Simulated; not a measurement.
Consider a 20-atom cell of (Sr,Ca)SnO3 started in the perovskite structure, site fractions Sr 0.500, Ca 0.500, short-range order -1.00 among the nearest mixed sites of the first mixed sublattice (0 is random, a negative value favours unlike neighbours), space group P1 at the end. Its start:

```yaml
crystal:
  lattice:
    - [4.08847, 4.03125, -0.00540]
    - [-4.10091, 4.04388, -0.01499]
    - [0.00963, -0.02038, 8.12058]
  atoms:
    - { symbol: Ca, position: [0.00462, 0.99524, 0.98067] }
    - { symbol: Sr, position: [0.99280, 0.00547, 0.50141] }
    - { symbol: Sr, position: [0.49385, 0.50496, 0.00057] }
    - { symbol: Ca, position: [0.50278, 0.49473, 0.48008] }
    - { symbol: Sn, position: [0.49985, 0.99980, 0.24768] }
    - { symbol: Sn, position: [0.50011, 0.99735, 0.74790] }
    - { symbol: Sn, position: [0.99834, 0.49830, 0.24766] }
    - { symbol: Sn, position: [0.00127, 0.49862, 0.74789] }
    - { symbol: O, position: [0.43085, 0.94870, 0.99893] }
    - { symbol: O, position: [0.54466, 0.07002, 0.49942] }
    - { symbol: O, position: [0.04494, 0.56978, 0.99932] }
    - { symbol: O, position: [0.93084, 0.44901, 0.49908] }
    - { symbol: O, position: [0.22056, 0.77773, 0.30268] }
    - { symbol: O, position: [0.30634, 0.69222, 0.69654] }
    - { symbol: O, position: [0.80240, 0.19564, 0.19396] }
    - { symbol: O, position: [0.72433, 0.27457, 0.80395] }
    - { symbol: O, position: [0.29928, 0.29861, 0.25369] }
    - { symbol: O, position: [0.20208, 0.19889, 0.75654] }
    - { symbol: O, position: [0.69985, 0.69975, 0.25774] }
    - { symbol: O, position: [0.80112, 0.79737, 0.75329] }
```

The numbers are results of PBE (plane waves to 420 eV, PAW), not measurements. Scalar-relativistic, without spin–orbit coupling. Its k-point mesh 4×4×3, Fermi–Dirac width 0.01 eV.

Question: Predict the alloy's volume, bond lengths and gap.

Answer: The volume per atom comes out as 13.37 Å³, the O–Sn bonds (within 1.22 times the sum of covalent radii) comes out as 2.089 Å on average, from 2.077 to 2.111 (24) and the O–Sr bonds (within 1.22 times the sum of covalent radii) is 2.785 Å on average, from 2.442 to 3.167 (18). The nearest Ca–Sn distance between cations, which are not bonded to each other, (within 1.22 times the sum of covalent radii) comes out as 3.516 Å on average, from 3.406 to 3.619 (16) and the like Sn–Sr distance (within 1.22 times the sum of covalent radii) comes out as 3.515 Å on average, from 3.456 to 3.568 (16). The cell stays a perovskite with tilted octahedra: each Sn keeps six O neighbours, while the tilts spread the O–Sr distances widely. The PBE gap over the mesh and listed points off it is 1.87 eV.
